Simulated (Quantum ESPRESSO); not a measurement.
A working Quantum ESPRESSO input for Ge3N4 (P6_3/m, 14 atoms in the cell) (DFT, PBE, plane waves, GBRV 1.5 ultrasoft (PBE) pseudopotentials):

```fortran
&CONTROL
 calculation = 'scf'
 prefix = 'Ge3N4'
 outdir = './tmp/'
 pseudo_dir = './'
 tprnfor = .true.
 tstress = .true.
/
&SYSTEM
 ibrav = 4
 A = 8.050930055
 C = 3.083520000
 nat = 14
 ntyp = 2
 ecutwfc = 50
 ecutrho = 250
 occupations = 'smearing'
 smearing = 'gaussian'
 degauss = 0.00147
/
&ELECTRONS
 conv_thr = 1e-10
/
ATOMIC_SPECIES
Ge    72.6300  ge_pbe_v1.4.uspp.F.UPF
N     14.0070  n_pbe_v1.2.uspp.F.UPF
ATOMIC_POSITIONS {angstrom}
Ge    5.727512151    1.641839548    2.312640000
Ge   -1.702047123    5.330470404    0.770880000
Ge    1.441881318    5.781090797    0.770880000
Ge    2.583583709    1.191219155    2.312640000
Ge    3.765299223    4.139251249    2.312640000
Ge    0.260165805    2.833058703    0.770880000
N     4.025465028    2.324103317    2.312640000
N     0.000000000    4.648206635    0.770880000
N     1.475493951    6.782105337    2.312640000
N     2.549971076    0.190204616    0.770880000
N     2.915201518    4.668867913    0.770880000
N     1.110263509    2.303442039    2.312640000
N    -2.585757460    4.859072529    2.312640000
N     6.611222488    2.113237423    0.770880000
K_POINTS {automatic}
2 2 5  0 0 0
```

The run converged in 12 iterations: free energy E − TS -19633.6622 eV; top of the valence band (on the code's own zero) 8.81 eV; gap on the k-point mesh 2.19 eV; pressure 5.36 GPa; largest force (vector length) 0.057 eV/Å. Each of these slips is then made, one at a time:

(1) The line moves from `&ELECTRONS` to `&SYSTEM`:
```diff
+ conv_thr = 1e-10
- conv_thr = 1e-10
```

(2) At the end of `&SYSTEM`:
```diff
-/
```

(3)
```diff
- conv_thr = 1e-10
+ conv_thr = 1.0d-2
```

### Question
What happens in each case?

### Answer

(1) A keyword in the wrong namelist. The program stopped before any SCF iteration.
```
Error in routine  read_namelists (1):
bad line in namelist &system: " conv_thr = 1e-10" (error could be in the previous line)
```

(2) A namelist without its closing slash. The program stopped before any SCF iteration.
```
Error in routine  read_namelists (1):
bad line in namelist &system: "&ELECTRONS" (error could be in the previous line)
```

(3) A convergence threshold that is too loose. The run converged in 5 iterations without an error; against the sound input the free energy goes up by 2.7 meV/atom, the pressure goes from 5.36 to 1.43 GPa, the largest force goes from 0.057 to 0.508 eV/Å and the gap on the mesh goes from 2.194 to 2.304 eV. The full log also holds: “SCF correction compared to forces is large: reduce conv_thr to get better values”.

The starting cell comes from a database of computed structures (which also holds hypothetical and non-ambient phases and stackings), without a prior relaxation at this level. In the base run, with a pressure of about 5 GPa the cell is away from its equilibrium volume at this level.

Left out of this page: 3 runs of the series outside the window shown, repeating another row's setting, or not comparable.
